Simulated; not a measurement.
Levels about the gap of amorphous Bi$_{20}$Te$_{30}$ (50 atoms in a cell of 1717 Å³, 7.74 g/cm³; zone centre alone, so wide bands show as single levels with stretches between that a denser mesh fills), at the geometry that PBE-D3(BJ) relaxed, where it gives 0.1 GPa on a denser mesh. The participation number counts the atoms over which a state spreads; weights are charges in smoothed Voronoi cells. The levels come from a single point, so bond lengths are those of that geometry. Method of the levels: PBE-D3(BJ), scalar-relativistic without spin-orbit coupling, PAW (unnamed code default set, large-core Te). Sampling: the zone centre alone; Fermi-Dirac width 0.05 eV; no spin polarisation. The spacing between the highest filled and the lowest empty level is a value of this cell at the zone centre alone.

It comes from a melt-quench run on a machine-learned potential (CHGNet), relaxed afterwards by DFT. The hot cell started wider than the set density and was brought back towards it in steps. It is the lowest in DFT energy of 3 quenches. It is a model cell: composition and starting density were chosen by hand, and all elements were melted together. The geometry includes D3(BJ) dispersion. Its density started from a set value of 7.84 and ended at 7.74 g/cm³. Cooling (nominally 53 K/ps over its main leg) ran many orders faster than in experiment, which tends to leave more defects and strain. Values belong to this one cell and scatter from quench to quench. The volume was free in the relaxation, at fixed shape. On a 2×2×2 Γ-centred mesh force components of up to 0.17 eV/Å stay, since the relaxation ran on one k-point at (1/4, 1/4, 1/4). Cycles of charging lowered its energy after that relaxation.

```
E - E(highest filled), eV  filling  participation number        largest on  weight Te  weight Bi
-------------------------  -------  --------------------  ----------------  ---------  ---------
-0.51                       filled                  30.6  Te, 2 neighbours       0.76       0.24
-0.46                       filled                  29.5  Te, 2 neighbours       0.78       0.22
-0.31                       filled                  26.3  Te, 2 neighbours       0.78       0.22
-0.30                       filled                  25.1  Te, 3 neighbours       0.80       0.20
-0.20                       filled                  27.9  Te, 3 neighbours       0.79       0.21
-0.11                       filled                  18.4  Te, 3 neighbours       0.85       0.15
0.00                        filled                  25.7  Bi, 5 neighbours       0.66       0.34
0.51                         empty                  37.3  Bi, 6 neighbours       0.52       0.48
0.61                         empty                  37.4  Bi, 6 neighbours       0.52       0.48
0.69                         empty                  31.1  Bi, 5 neighbours       0.49       0.51
0.72                         empty                  37.8  Bi, 6 neighbours       0.46       0.54
0.84                         empty                  37.4  Bi, 5 neighbours       0.50       0.50
0.86                         empty                  34.4  Bi, 6 neighbours       0.51       0.49
0.94                         empty                  35.0  Bi, 5 neighbours       0.47       0.53
```

Most localised among these is the filled level at -0.11 eV, which still spreads over many atoms; its largest share is on a Te atom with 3 neighbours (Bi 2.94 Å, Bi 3.09 Å, Bi 3.49 Å).
